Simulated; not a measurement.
cubic LaAlO3 (1 1 0) on cubic SrTiO3 (1 1 0) (film strained to the substrate, started from cuts of the bulks and a machine-learned relaxation; slabs Sr5Ti5O13 and La4Al4O14, which can lie off the formulas)

A periodic stack without vacuum, cubic LaAlO3 (1 1 0) on cubic SrTiO3 (1 1 0) (film strained to the substrate, started from cuts of the bulks and a machine-learned relaxation; slabs Sr5Ti5O13 and La4Al4O14, which can lie off the formulas): substrate slab Sr5Ti5O13, film La4Al4O14, surface cells [[0, 1], [-1, 0]] and [[0, 1], [-1, 0]], film strained by +3.3 and +3.3 %, outermost planes OSrTi/OSrTi and O/O as cut, which need not be the usual terminations and can put a slab off its formula.

The start was prepared with a machine-learned potential, and the result is one local minimum, with the in-plane cell held and forces under 0.04 eV/Å; the film can end far from its bulk form.

Level used for the geometry and all values: PBE (plane waves to 420 eV, PAW). Scalar-relativistic, without spin–orbit coupling; PBE gaps are too small against experiment. Its k-point mesh 4×6×1, Fermi–Dirac width 0.05 eV.

- interface area: 21.9 Å²
- period: 24.55 Å
- heights between the nearest atoms of the two slabs at the two interfaces: 1.24 and 1.24 Å
- O–Sr contacts across the interfaces within 1.22 times the sum of covalent radii: 10, mean 2.78 Å
- La–Sr contacts across the interfaces within 1.22 times the sum of covalent radii: 4, mean 3.90 Å
- Al–Sr contacts across the interfaces within 1.22 times the sum of covalent radii: 4, mean 3.34 Å
- La–Ti contacts across the interfaces within 1.22 times the sum of covalent radii: 4, mean 3.37 Å
- the contacts listed are only some of those present: shorter O–Ti bonds also cross both interfaces
- PBE gap of the stack on the mesh, by band count: 2.06 eV
- spin-polarised check at this geometry: falls back to no moment
- band offsets: not given, since the film is too thin to average or its bulk reference is missing

```
CELL_PARAMETERS angstrom
      5.56804    -0.00486     0.10820
     -0.00001     3.93687     0.07688
      2.30246    -0.48074    24.59190
ATOMIC_POSITIONS crystal
  Sr 0.08890 0.20289 0.02723
  Ti 0.58579 0.70305 0.02756
  O  0.60195 0.20854 0.02564
  Sr 0.53112 0.19914 0.14214
  Ti 0.02978 0.69479 0.14102
  O  0.83226 0.70971 0.08277
  O  0.33390 0.70957 0.08700
  O  0.04569 0.21129 0.14120
  Sr 0.97234 0.19724 0.25512
  Ti 0.46932 0.69631 0.25514
  O  0.26504 0.71153 0.19897
  O  0.76634 0.71106 0.19753
  O  0.49053 0.21144 0.25518
  Sr 0.41780 0.19933 0.36813
  Ti 0.91536 0.69502 0.36924
  O  0.70814 0.71113 0.31286
  O  0.20827 0.71138 0.31125
  O  0.93139 0.21127 0.36916
  Sr 0.86048 0.20316 0.48300
  Ti 0.35775 0.70324 0.48272
  O  0.16568 0.70947 0.42324
  O  0.65971 0.70974 0.42760
  O  0.37192 0.20849 0.48469
  La 0.31644 0.20580 0.59416
  Al 0.81629 0.70695 0.59306
  O  0.07767 0.70793 0.53511
  O  0.57219 0.70830 0.54314
  O  0.81700 0.20743 0.59522
  La 0.76251 0.20700 0.70059
  Al 0.26137 0.70699 0.70137
  O  0.06894 0.70726 0.64172
  O  0.55956 0.70730 0.65203
  O  0.26182 0.20711 0.70088
  La 0.20825 0.20712 0.80966
  Al 0.70774 0.70696 0.80886
  O  0.45576 0.70711 0.76055
  O  0.96115 0.70709 0.74963
  O  0.70778 0.20707 0.80929
  La 0.65614 0.20573 0.91607
  Al 0.15477 0.70686 0.91719
  O  0.95655 0.70728 0.85822
  O  0.45559 0.70719 0.86843
  O  0.15755 0.20735 0.91498
  O  0.35856 0.70791 0.97507
  O  0.86102 0.70833 0.96718
```
